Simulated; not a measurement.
# A computed series for Cs2AgBiBr6: response to strain

Base system: Cs$_{2}$AgBiBr$_{6}$ (space group Fm-3m, No. 225; a = 10.9963 Å). Axes: x, y, z lie along the cube axes.

Strains are applied to the cell and any free atomic positions relax; under biaxial strain the out-of-plane vector relaxes too.

Level of theory: LDA, no spin-orbit coupling.

Notes on the quantities. energy relative to the base: free energy F.

| biaxial strain, plane normal [001], relaxed out of plane (%) | energy relative to the base (meV/atom) |
|---|---|
| 0 | 0.0 |
| 0.75 | 0.8 |
| 1.5 | 2.9 |
| 2.25 | ? |
| 3 | 10.5 |

### Question
Fit ΔE = Aε² + Bε³ (ε in %) to the rows shown and predict the withheld row.

### Answer
Least squares on the printed values gives A = 1.42 and B = -0.086 meV/atom (largest residual 0.0 meV/atom); this predicts 6.2 meV/atom, and the run gives 6.2 meV/atom, in agreement.

No phonon test of stability was made.
